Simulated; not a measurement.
A self-consistent single point of TiSi2 (Fddd, 6 atoms in the cell) with the unnamed code.

Computed with PBE, PAW files (plane waves; the unnamed code).

```
TiSi2
1.0
    0.00000     4.12204     4.26759
    2.39214     0.00000     4.26759
    2.39214     4.12204     0.00000
Ti Si
2 4
Direct
  0.50000   0.50000   0.50000
  0.75000   0.75000   0.75000
  0.83743   0.16257   0.83743
  0.16257   0.83743   0.16257
  0.41257   0.08743   0.41257
  0.08743   0.41257   0.08743
```

Reference input (self-consistent single point, DFT, PBE, plane waves, PAW files): kpoints.mp_grid.grid = 11 11 11; hamiltonian.xc = pbe; hamiltonian.pseudopotentials = {kind: paw} (an earlier, softer set of the program's PAW files); scf.occupations.method = cold; scf.occupations.width = 0.0073 Ry. This run's input differs from it in these lines:

Unnamed-code input:
```diff
@@ -19,3 +19,3 @@
 scf:
-  occupations: { method: cold, width: 0.0073 Ry }
+  occupations: { method: cold, width: 0.0001 Ry }
 output:
```

Log, with long lists cut:

```
SCF iter   1: F=—  HF=-7546.525940 eV  |F-HF|=—  |Δ(HF+E_count)|=         —  Δρ=3.67e-2  dr2=1.97e0  ethr=3.10e-3  ⟨swp⟩=6.5  Hψ=26916  notcnv=0
all-band conjugate gradients solve this SCF's bands
preconditioner: auto → none
SCF iter   2: F=—  HF=-7545.967757 eV  |F-HF|=—  |Δ(HF+E_count)|=   5.58e-1  S|Δr|=    0.00e0  Δρ=1.42e-2  dr2=1.48e-1  ethr=3.10e-3  ⟨swp⟩=2.2  Hψ=10458  notcnv=0  defer=340
   [... lines left out ...]
SCF iter   5: F=—  HF=-7545.921734 eV  |F-HF|=—  |Δ(HF+E_count)|=   6.91e-5  S|Δr|=    0.00e0  Δρ=1.63e-4  dr2=2.22e-5  ethr=1.50e-6  ⟨swp⟩=2.9  Hψ=9158  notcnv=0  defer=340
SCF iter   6: F=—  HF=-7545.921720 eV  |F-HF|=—  |Δ(HF+E_count)|=   1.42e-5  S|Δr|=    0.00e0  Δρ=3.92e-5  dr2=4.55e-7  ethr=5.56e-8  ⟨swp⟩=2.0  Hψ=9048  notcnv=0  defer=340
SCF iter   7: F=-7545.921720 eV  HF=-7545.921720 eV  |F-HF|=7.91e-10  |Δ(HF+E_count)|=   2.79e-7  S|Δr|=    0.00e0  Δρ=4.26e-6  dr2=8.52e-9  ethr=2.50e-10  ⟨swp⟩=9.9  Hψ=22690  notcnv=0
SCF 1 converged in 7 iterations: F = -7545.921720 eV  dr2 = 8.52e-9
Stability not checked (fill_not_monotonic)
Free energy (F): -7545.921720 eV
Internal energy: -7545.921718 eV  (E = F + TS)
E sigma→0 (E₀):  -7545.921719 eV
Entropy (-TS):   -0.000002 eV (-0.000 meV/atom)
Fermi energy:    12.547796 eV
--- Forces (eV/Å), atoms counted from 1 ---
  atom   1  Ti     0.00000000    -0.00000000     0.00000000
  atom   2  Ti    -0.00000000     0.00000000     0.00000000
  atom   3  Si     0.00000000    -0.00597514     0.00000000
  atom   4  Si    -0.00000000     0.00597514     0.00000000
  atom   5  Si    -0.00000000     0.00597514     0.00000000
  atom   6  Si     0.00000000    -0.00597514     0.00000000
--- Stress (GPa, compression-positive) ---
        1.503297       0.000000      -0.000000
        0.000000       1.028084       0.000000
       -0.000000       0.000000       2.156371
  P = ⅓ Tr σ = 1.5626 GPa (15.626 kbar)
  The stress holds the Pulay correction. Without it, at fixed plane waves, as pw.x and ABINIT print it: P = 1.5318 GPa
```

The run converged in 7 iterations. Against the reference run the free energy hardly moves (within 1 meV/atom), the pressure stays at 1.56 GPa and the largest force goes from 0.017 to 0.006 eV/Å. The smaller force is no sign of a better result: in a metal, so narrow a width needs a much denser k-mesh than 11 × 11 × 11, and at this mesh the change in force can't be told from k-point sampling error.

The starting cell comes from a database of computed structures (which also holds hypothetical and non-ambient phases and stackings), without a prior relaxation at this level. Its lattice was rescaled by a random factor within 2.5 % of one. Spin polarisation is off. The unnamed code's pressure includes its estimate of the finite-basis (Pulay) stress.
